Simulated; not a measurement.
# SiCl2 on the (111) surface of silicon (2x2 Si adatom at T4; a constructed slab, bottom: 4 H on 4 bottom sites), one in a cell of 52 Å², started at the site 'top Si'

The numbers are results of PBE (plane waves to 420 eV, PAW), not measurements.

Set-up: 40 atoms, 12.9 Å thick at the start with caps and adatoms under the adsorbate (thin: gaps and levels are the slab's own); mesh 3x3x1; 0.01 eV smearing; dipole correction on; 20 atoms held, the rest relaxed; start symmetry kept, larger cells not searched; no spin, no spin-orbit, no U, no dispersion correction. At the end it is bonded to 2 Si. In PBE it is, or lies within 0.03 eV of, the lowest of the starts that converged.

```
Property                                                                                                                                                                                        Value
--------------------------------------------------------------------------------------------------------------  -------------------------------------------------------------------------------------
energy of the end state, in which the adsorbate broke or entered a bond of the host, against SiCl4(g) − Cl2(g)                                                                                2.68 eV
gap of the slab on its k-mesh                                                                                                                                                                 0.46 eV
highest filled level below the top vacuum level                                                                                                                                               5.25 eV
change of the step from the bottom to the top vacuum level, against the clean slab                                                                                                            0.45 eV
energy released by relaxation                                                                                                                                                                 1.66 eV
height of the binding atom over the mean of the host atoms within 0.3 Å of the top one                                                                                                        0.708 Å
largest move of a host atom                                                                                                                                                                    0.99 Å
caution                                                                                                              the clean host was not checked against rearrangement in a larger or rattled cell
caution                                                                                                         the host itself rearranges in this cell, so the energy holds part of a reconstruction
note                                                                                                                                  in the relaxation the adsorbate left its starting site by 1.3 Å
cost                                                                                                                                                                   around 50 core-minutes (rough)
```

A negative adsorption energy means that the adsorbate is more stable on the surface than in its reference.
